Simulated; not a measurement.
**Stackings of AlN-ML on WS2**

Shifts are of the upper layer in fractions of its own cell; each row is held in its registry by symmetry or ends near it. The vacuum step is the top level less the bottom one. Sheets (WS2 trigonal-prismatic (1H); AlN-ML a predicted or substrate-bound sheet, here free; layers strained to one cell).

Calculation: PBE+D3(BJ) (plane waves to 420 eV, PAW). No spin–orbit coupling; with elements this heavy it can move edges by tenths of an eV. A dipole correction is on.

```tsv
registry and contact	space group	spacing (Å)	energy over the lowest (meV/Å²)	vacuum step (eV)	PBE gap (eV)
antiparallel, no shift; facing Al atop S	P3m1	2.85	0.0	+0.43	1.35
antiparallel, shifted by (1/3,2/3); facing N atop S	P3m1	3.52	16.4	-0.14	1.73
antiparallel, shifted by (2/3,1/3); facing atoms over hollows or bridges	P3m1	3.04	8.4	-0.16	1.73
parallel, no shift; facing N atop S	P3m1	3.50	16.3	-0.15	1.75
parallel, shifted by (1/3,2/3); facing Al atop S	P3m1	2.81	0.0	+0.39	1.38
parallel, shifted by (2/3,1/3); facing atoms over hollows or bridges	P3m1	3.07	[?]	-0.08	1.76
```

Question: Complete the blanks.

Answer: 
- parallel, shifted by (2/3,1/3); facing atoms over hollows or bridges, energy over the lowest (meV/Å²): 8.1
